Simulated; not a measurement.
## PBE against r2SCAN: GaCuSe2, pressure 9 GPa

Consider GaCuSe2 in the chalcopyrite structure (space group I-42d, No. 122; a = 5.6719 Å, c = 11.2625 Å).

(Cell as relaxed with PBE.)

Levels (PAW): PBE (420 eV, no SOC); r2SCAN (500 eV, without spin-orbit coupling).

Each level relaxes its own structure.

```
base                      PBE    r2SCAN
-------------------  --------  --------
volume per atom      22.64 Å³  21.82 Å³
lattice parameter a   5.672 Å   5.608 Å
band gap                 zero   0.57 eV
```

The change: a hydrostatic pressure of 9 GPa.

| quantity | PBE | r2SCAN |
|---|---|---|
| volume per atom | 20.21 Å³ | [?] |
| hole mass | 0.062 mₑ along c, 0.55 mₑ across (at Γ) | [?] |
| band gap | 0.48 eV | [?] |

**Question.** What does r2SCAN give?

**Answer.** 
- volume per atom, r2SCAN: 19.72 Å³
- hole mass, r2SCAN: 0.12 mₑ along c, 0.54 mₑ across (at Γ)
- band gap, r2SCAN: 1.06 eV

PBE's volume per atom lies 0.496 Å³ above r2SCAN's (2.5 %); PBE's band gap lies 0.586 eV below r2SCAN's. Neither level is exact; r2SCAN is the comparison here, not a measurement.

Load acts through the strain it causes; cell and atoms are relaxed under it. Masses are band curvatures over ±0.01 Å⁻¹ around the edge. No phonon test of stability was made. No other phases were tried under pressure. All final runs are without spin polarisation. The zero or small gap of GaCuSe2 can change with the level of theory.
